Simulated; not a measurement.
Pressure series in Co

Consider Co (space group Fd-3m, No. 227; a = 6.4091 Å; ferromagnetic; a cell from a computed database, its experimental status unchecked).

Cell and atoms are relaxed at each pressure.

All numbers come from plane-wave PAW DFT at the PBEsol level (unnamed code 420 eV), without spin-orbit coupling.

```csv
pressure (GPa),volume per atom (Å³/atom)
-2,11.073
-1,11.020
0,10.969
0.3,?
0.7,10.934
3,10.824
5,10.733
7.5,10.626
10,10.525
```

Fit the third-order Birch–Murnaghan form P(V) = (3B₀/2)[(V₀/V)^(7/3) − (V₀/V)^(5/3)]·[1 + (3/4)(B₀′ − 4)((V₀/V)^(2/3) − 1)] (squares taken in P) to the rows shown and predict the withheld row.

Least squares on the printed values gives V₀ = 10.969 Å³/atom, B₀ = 217 GPa, B₀′ = 5.2; this predicts 10.954 Å³/atom, and the run gives 10.954 Å³/atom, in agreement.

The magnetic state is the one reached from the starting moments; the real material's order can differ, and small cells can't hold many antiferromagnetic ones. Load acts through the strain it causes; cell and atoms are relaxed under it. Whether these cells are dynamically stable was not tested. Competing high-pressure phases were not computed. This is not the structure that Co has at room temperature and ambient pressure.
